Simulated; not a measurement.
## InN: response to strain

Consider InN in the wurtzite structure (space group P6_3mc, No. 186; a = 3.581 Å, c = 5.788 Å). Axes: x lies along a and z along c of the hexagonal cell.

Strains are applied to the cell and any free atomic positions relax; under biaxial strain the out-of-plane vector relaxes too; under stress the whole cell relaxes.

All numbers come from PBE, spin-orbit coupling left out, earlier PAW set.

Notes on the quantities. energy relative to the base: free energy F; pressure: mean of the normal stresses, compression positive.

| case | energy relative to the base | shortest interatomic distance | pressure |
|---|---|---|---|
| base | 0 meV/atom | 2.183 Å | 0.0 GPa |
| biaxial strain −1.12 %, plane normal [001], relaxed out of plane | – | 2.171 Å | … |
| biaxial strain +3.68 %, plane normal [001], relaxed out of plane | – | 2.204 Å | -5.1 GPa |
| isotropic strain −5.62 % | +0.215 eV/atom | 2.061 Å | 31.6 GPa |
| isotropic strain −4.52 % | +133 meV/atom | 2.085 Å | 23.3 GPa |
| isotropic strain −2.54 % | +39 meV/atom | 2.128 Å | 11.3 GPa |
| isotropic strain −1.99 % | +23 meV/atom | 2.140 Å | 8.5 GPa |
| isotropic strain −1.10 % | +6.9 meV/atom | 2.159 Å | 4.4 GPa |
| uniaxial strain ε_yy = +2.87 % | … | 2.204 Å | -3.3 GPa |
| uniaxial stress, 8 GPa tension along z | +18 meV/atom | 2.193 Å | – |

Q: What belongs in the blanks?

A: 
- biaxial strain −1.12 %, plane normal [001], relaxed out of plane, pressure: 1.8 GPa
- uniaxial strain ε_yy = +2.87 %, energy relative to the base: +8.0 meV/atom

A case with no gap was solved on a k-mesh chosen for an insulator, which is coarse for it. Beyond what the load breaks, stability against distortions was not tested. All final runs are without spin polarisation.
